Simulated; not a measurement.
A working input for CdI₂ (P-3m1, 12 atoms in the cell) (DFT, PBE, plane waves, PAW files):

Input:
```yaml
crystal:
  lattice:
    - [4.31280500, 0.00000000, 0.00000000]
    - [-2.15640200, 3.73499800, 0.00000000]
    - [0.00000000, 0.00000000, 29.28745300]
  atoms:
    - { symbol: Cd, position_ang: [0.00000000, 0.00000000, 0.00000000] }
    - { symbol: Cd, position_ang: [2.15640482, 1.24499809, 21.96412538] }
    - { symbol: Cd, position_ang: [-0.00000182, 2.48999991, 7.32332762] }
    - { symbol: Cd, position_ang: [0.00000000, 0.00000000, 14.64372650] }
    - { symbol: I, position_ang: [0.00000000, 0.00000000, 9.05480184] }
    - { symbol: I, position_ang: [0.00000000, 0.00000000, 20.23265116] }
    - { symbol: I, position_ang: [2.15640482, 1.24499809, 12.91869552] }
    - { symbol: I, position_ang: [-0.00000182, 2.48999991, 16.36875748] }
    - { symbol: I, position_ang: [-0.00000182, 2.48999991, 23.69735685] }
    - { symbol: I, position_ang: [2.15640482, 1.24499809, 5.59009615] }
    - { symbol: I, position_ang: [2.15640482, 1.24499809, 27.56242202] }
    - { symbol: I, position_ang: [-0.00000182, 2.48999991, 1.72503098] }
kpoints:
  mp_grid:
    grid: [5, 5, 1]
hamiltonian:
  xc: pbe
  pseudopotentials:
    paw: { folder: ./paw }
    kind: paw
scf:
  occupations:
    method: gaussian
    width: 0.02
output:
  forces: true
  eigenvalues: true
  stress: true
```

The run converged in 10 iterations: free energy E − TS (on the zero of these files) -93129.2858 eV; top of the valence band (on the code's own zero) 5.03 eV; gap on the k-point mesh 2.43 eV; pressure 0.20 GPa; largest force (vector length) 0.054 eV/Å. Each of these slips is then made, one at a time:

(1)
```diff
+  hubbard:
+    sites:
+      - { species: Ni, l: d, u_eff: 4.0 }
+    projectors: ortho-atomic
```

Problem. What happens in each case?

Solution. 
(1) A Hubbard U for an element that is not in the cell. The program stopped before any SCF iteration, with the message: Error: inconsistent input (hamiltonian.hubbard.sites[].species, crystal.atoms): hamiltonian.hubbard: Ni is not a species of this cell.

The starting cell comes from a database of computed structures (which also holds hypothetical and non-ambient phases and stackings), without a prior relaxation at this level. Its lattice was rescaled by a random factor within 2.5 % of one. Spin-orbit coupling is off. The program's pressure includes its estimate of the finite-basis (Pulay) stress.
